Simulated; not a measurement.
A 55-atom cell of Mo interstitial started as a split pair with Mo in bcc Mo, charge 0, off equilibrium (a step of a relaxation). Level of theory: PBE, PAW (plane waves to 420 eV). 4×4×4 shifted k-points, no spin polarisation. The relaxation began from host sites. No random moves were made, so the site's symmetry is held. Other starts of this defect can end lower.

```
55
Lattice="9.482 0.000 0.000 0.000 9.482 0.000 0.000 0.000 9.482" Properties=species:S:1:pos:R:3 pbc="T T T"
Mo     1.629     1.629     1.763
Mo     0.000     0.000     3.172
Mo     1.581     1.581     4.741
Mo     0.000     0.000     6.311
Mo     1.629     1.629     7.719
Mo    -0.021     3.200     0.000
Mo     1.583     4.739     1.583
Mo    -0.006     3.167     3.167
Mo     1.580     4.741     4.741
Mo    -0.006     3.167     6.316
Mo     1.583     4.739     7.899
Mo     0.021     6.283     0.000
Mo     1.580     7.902     1.583
Mo     0.006     6.316     3.167
Mo     1.581     7.902     4.741
Mo     0.006     6.316     6.316
Mo     1.580     7.902     7.900
Mo     3.200    -0.021     0.000
Mo     4.739     1.583     1.583
Mo     3.167    -0.006     3.167
Mo     4.741     1.580     4.741
Mo     3.167    -0.006     6.316
Mo     4.739     1.583     7.899
Mo     3.172     3.172     0.000
Mo     4.741     4.741     1.580
Mo     3.168     3.168     3.165
Mo     4.741     4.741     4.741
Mo     3.168     3.168     6.317
Mo     4.741     4.741     7.903
Mo     3.161     6.322     0.000
Mo     4.743     7.900     1.583
Mo     3.160     6.322     3.162
Mo     4.741     7.902     4.741
Mo     3.160     6.322     6.321
Mo     4.743     7.900     7.899
Mo     6.283     0.021     0.000
Mo     7.902     1.580     1.583
Mo     6.316     0.006     3.167
Mo     7.902     1.581     4.741
Mo     6.316     0.006     6.316
Mo     7.902     1.580     7.900
Mo     6.322     3.161     0.000
Mo     7.900     4.743     1.583
Mo     6.322     3.160     3.162
Mo     7.902     4.741     4.741
Mo     6.322     3.160     6.321
Mo     7.900     4.743     7.899
Mo     6.311     6.311     0.000
Mo     7.854     7.854     1.763
Mo     6.315     6.315     3.165
Mo     7.901     7.901     4.741
Mo     6.315     6.315     6.317
Mo     7.854     7.854     7.719
Mo    -0.962    -0.962     0.000
Mo     0.962     0.962     0.000
```

Question: Which atoms (counted from 1) feel the largest forces, and how much energy is released by the end of this relaxation?

Answer: 
| atom | Fx | Fy | Fz | size (eV/Å) |
|---|---|---|---|---|
| Mo55 | -8.37 | -8.37 | 0.00 | 11.84 |
| Mo54 | 8.37 | 8.37 | 0.00 | 11.84 |
| Mo1 | 3.18 | 3.18 | 8.49 | 9.61 |
| Mo5 | 3.18 | 3.18 | -8.49 | 9.61 |
| Mo49 | -3.18 | -3.18 | 8.49 | 9.61 |
| Mo53 | -3.18 | -3.18 | -8.49 | 9.61 |
Relaxation lowers the energy by 7.00 eV.
